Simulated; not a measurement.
Take Ga (space group Fmmm, No. 69; a = 2.825 Å, b = 4.993 Å, c = 10.321 Å; a hypothetical phase, not in the database extracts checked; relaxed with 0.1 eV smearing) as the base. Axes: x, y, z lie along a, b, c of the conventional cell.

(Cell as relaxed with PBE-D3(BJ).)

Levels (PAW): PBE-D3(BJ) (420 eV, no spin-orbit coupling); r2SCAN+rVV10 (500 eV, no spin-orbit coupling).

Each level relaxes its own structure.

```
base             PBE-D3(BJ)  r2SCAN+rVV10
---------------  ----------  ------------
volume per atom    18.20 Å³      17.81 Å³
band gap               zero          zero
```

Modification: strain tensor (xx, yy, zz, yz, xz, xy) = (−1.03, +0.00, −0.18, +1.23, −0.01, +1.16) %, atoms relaxed at fixed cell.

```csv
quantity,PBE-D3(BJ),r2SCAN+rVV10
energy relative to the base (free energy F),0.0 meV/atom,+0.6 meV/atom
largest internal atomic displacement,0.219 Å,0.020 Å
"pressure (mean of the normal stresses, compression positive)",0.6 GPa,0.8 GPa
```

PBE-D3(BJ)'s energy relative to the base lies 0.6 meV/atom below r2SCAN+rVV10's; PBE-D3(BJ)'s largest internal atomic displacement lies 0.199 Å above r2SCAN+rVV10's; PBE-D3(BJ)'s pressure lies 0.2 GPa below r2SCAN+rVV10's. Neither level is exact; r2SCAN+rVV10 is the comparison here, not a measurement.

No phonon test of stability was made. With PBE-D3(BJ) the atoms move by 0.219 Å under a strain of about 1 % and the energy doesn't rise, so the Fmmm base is very soft at that level or a saddle held by its symmetry; this displacement isn't an ordinary linear response to strain. The base started in Cmce and relaxed to Fmmm at both levels.
